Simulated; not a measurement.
**YN, point defects**

Consider an 8-atom supercell of YN in the rock salt structure (space group Fm-3m, No. 225) at its relaxed geometry.

```
CELL_PARAMETERS angstrom
     -4.89571     0.00000     0.00000
      0.00000     0.00000     4.89571
      0.00000     4.89571     0.00000
ATOMIC_POSITIONS crystal
  N  0.00000 0.00000 0.00000
  N  0.50000 0.00000 0.50000
  N  0.50000 0.50000 0.00000
  N  0.00000 0.50000 0.50000
  Y  0.50000 0.50000 0.50000
  Y  0.00000 0.50000 0.00000
  Y  0.00000 0.00000 0.50000
  Y  0.50000 0.00000 0.00000
```

One neutral defect a cell, atoms relaxed at fixed cell.

Calculations: r2SCAN (plane waves to 500 eV, PAW, spin-orbit coupling left out), earlier PAW set.

```csv
variant,pressure,largest displacement of a host atom from its site in the perfect cell
perfect supercell,0.0 GPa,–
N vacancy,0.4 GPa,0.00 Å
"Y on a N site (antisite), symmetric start",19.4 GPa,0.00 Å
H interstitial (started 2.12 Å from the nearest host atom),___,___
Y interstitial (started 2.12 Å from the nearest host atom),41.9 GPa,0.34 Å
```

Task: Some entries are withheld; estimate them.

Result: 
- H interstitial (started 2.12 Å from the nearest host atom), pressure: 3.2 GPa
- H interstitial (started 2.12 Å from the nearest host atom), largest displacement of a host atom from its site in the perfect cell: 0.08 Å

The cell is small, so the values are those of an ordered compound at a high defect concentration; dilute-limit values will differ. In particular, the 0.00 Å for the N vacancy and the antisite comes from the cell: every host atom lies midway between periodic images of the defect, so their pulls cancel. Around an isolated defect the neighbours can move. A case with no gap was solved on a k-mesh chosen for an insulator, which is coarse for it. Defects with a symmetric start kept the site's symmetry and may sit on a saddle; the others started slightly shaken. Starting moments died away, wholly or in part, for N vacancy, Y on a N site (antisite), H interstitial (started 2.12 Å from the nearest host atom) and Y interstitial (started 2.12 Å from the nearest host atom); another magnetic solution may exist.

The program is a quantum-chemistry and plane-wave code.
